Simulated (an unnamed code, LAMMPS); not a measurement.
**Si well of 9 atomic layers along [001] in random Si0.5Ge0.5, interfaces sharp**

Cell 16.85 × 16.85 × 49.99 Å, Si402Ge246, 648 atoms. Prepared with Tersoff's 1989 multicomponent potential (SiCGe.tersoff) (LAMMPS): minimisation of the atoms' positions. The cell was held fixed here and under DFT, and is stretched for both (pressure -3.5 GPa with Tersoff, -1.0 GPa with DFT).

That structure was relaxed on with the unnamed code with PBE, support functions at accuracy medium on the grid of 370 eV. Basis: localised support functions (accuracy medium) on a full density matrix. k-points: zone centre alone; occupations: Fermi-Dirac, 0.010 eV; spin polarisation not allowed. Spin-orbit coupling is left out.

Question: What does DFT change in the classical structure?

Answer: The energy falls by 0.5 meV an atom over 3 steps; atoms move by 0.014 Å root mean square, 0.03 Å at most.
```tsv
quantity	classical minimum	after DFT steps
4-fold atoms (%)	100.0	100.0
spread of bond angles (°)	1.2	1.3
```
